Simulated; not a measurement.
Worked example: self-consistent single point of MnFe2N2 (P-3m1, 5 atoms in the cell) in the unnamed code.

Method: LDA (PW92), PAW files made with PBE (plane waves; the unnamed code).

The change in words: lattice scaled by 0.98. Reference geometry:
```
CELL_PARAMETERS angstrom
      2.93582     0.00000     0.00000
     -1.46791     2.54249     0.00000
      0.00000     0.00000     6.38501
ATOMIC_POSITIONS crystal
  Mn 0.00000 0.00000 0.50000
  Fe 0.66667 0.33333 0.16720
  Fe 0.33333 0.66667 0.83280
  N  0.66667 0.33333 0.70681
  N  0.33333 0.66667 0.29319
```
Moments meant for the start (each program seeds them in its own way; μB, in the order of the atoms Mn Fe Fe N N): 4.0 0.0 0.0 0.0 0.0.

Reference input (self-consistent single point, DFT, LDA (PW92), plane waves, PAW files made with PBE): basis.ecutwfc = 420 eV; kpoints.mp_grid.grid = 8 8 4; hamiltonian.xc = lda; hamiltonian.pseudopotentials = {kind: paw} (the program's default PAW files); magnetization.spin_polarized = true; scf.occupations.method = fermi_dirac; scf.occupations.width = 0.1 eV. This run's input differs from it in these lines:

```diff
@@ -2,5 +2,5 @@
   lattice:
-    - [2.935816, 0.000000, 0.000000]
-    - [-1.467908, 2.542491, 0.000000]
-    - [0.000000, 0.000000, 6.385009]
+    - [2.877100, 0.000000, 0.000000]
+    - [-1.438550, 2.491641, 0.000000]
+    - [0.000000, 0.000000, 6.257309]
   atoms:
```

Log, with long lists cut:

```
SCF iter   1: F=—  HF=-13426.093538 eV  |F-HF|=—  |Δ(HF+E_count)|=         —  Δρ=7.56e-2 (↑5.67e-2 ↓7.56e-2)  dr2=3.14e0  dr2_m=7.47e-1  M=2.782 μB ∫|m|=3.035 μB  β_m=0.30  ethr=3.10e-3  ⟨swp⟩=5.5  Hψ=8336  notcnv=0
Mixer restart at iter 1: flushing history
all-band conjugate gradients solve this SCF's bands
preconditioner: auto → Kerker (q_TF=auto, 2.839 Å⁻¹)
spin=Collinear: Kerker preconditioning applied to the charge; magnetization (m = ρ↑ − ρ↓) channel mixes plain (no charge-response kernel on spin).
   [... lines left out ...]
SCF iter  13: F=—  HF=-13429.812854 eV  |F-HF|=—  |Δ(HF+E_count)|=   3.29e-8  Δρ=3.95e-6 (↑3.95e-6 ↓2.18e-6)  dr2=1.75e-8  dr2_m=5.57e-10  M=2.516 μB ∫|m|=2.706 μB  β_m=0.96  ethr=1.04e-9  ⟨swp⟩=1.1  Hψ=2664  notcnv=0
SCF iter  14: F=-13429.812854 eV  HF=-13429.812854 eV  |F-HF|=5.05e-8  |Δ(HF+E_count)|=  3.67e-10  Δρ=5.61e-6 (↑3.45e-6 ↓5.61e-6)  dr2=5.24e-8  dr2_m=5.50e-10  M=2.516 μB ∫|m|=2.706 μB  ethr=3.08e-11  ⟨swp⟩=2.0  Hψ=7597  notcnv=0
SCF 1 converged in 14 iterations: F = -13429.812854 eV  dr2 = 5.24e-8
Magnetization: 2.5159 μB (29.7579 up, 27.2421 down)
Absolute magnetization: 2.7081 μB (∫|ρ↑−ρ↓|, with the PAW one-centre terms)
Spin contamination: 0.2222 ħ² per cell (⟨S²⟩ above its minimum at these occupations)
Per-site moments (μB) at R_I (Å): [(2.128809322235163, 0.8685904031073701), (0.12586685487226082, 0.7584553657180072), (0.1258668548722608, 0.758455365718007), (-0.02742137905319099, 0.758455365718007), (-0.027421379053190843, 0.7584553657180072)]
Free energy (F): -13429.812854 eV
Internal energy: -13429.676142 eV  (E = F + TS)
E sigma→0 (E₀):  -13429.744498 eV
Entropy (-TS):   -0.136712 eV (-27.342 meV/atom)
Fermi energy:    17.885604 eV
--- Forces (eV/Å), atoms counted from 1 ---
  atom   1  Mn     0.00000000     0.00000000     0.00000000
   [... lines left out ...]
  atom   5  N     -0.00000000    -0.00000000    -0.03109130
--- Stress (GPa, compression-positive) ---
      -16.028332       0.000000      -0.000000
        0.000000     -16.028332      -0.000000
       -0.000000      -0.000000     -18.598621
  P = ⅓ Tr σ = -16.8851 GPa (-168.851 kbar)
  The stress holds the Pulay correction. Without it, at fixed plane waves, as pw.x and ABINIT print it: P = -17.4000 GPa
```

The run converged in 14 iterations. Against the reference run the free energy drops by 81.9 meV/atom, the pressure goes from -29.09 to -16.89 GPa, the largest force goes from 1.087 to 0.582 eV/Å and the size of the net moment goes from 0.55 to 0.50 μB/atom.

The starting cell comes from a database of computed structures (which also holds hypothetical and non-ambient phases and stackings), without a prior relaxation at this level. Its lattice was rescaled by a random factor within 2.5 % of one. For this run, on top of that: lattice scaled by 0.98. Only Mn was given a starting moment. The two Fe atoms, which can carry moments too, started from zero and stay weakly polarised; other magnetic orders were not compared here, so this need not be the magnetic ground state. With a pressure of about -17 GPa the cell is away from its equilibrium volume at this level. The unnamed code's pressure includes its estimate of the finite-basis (Pulay) stress. Without the estimate this run gives -17.40 GPa.

Keys are those of the unnamed code.
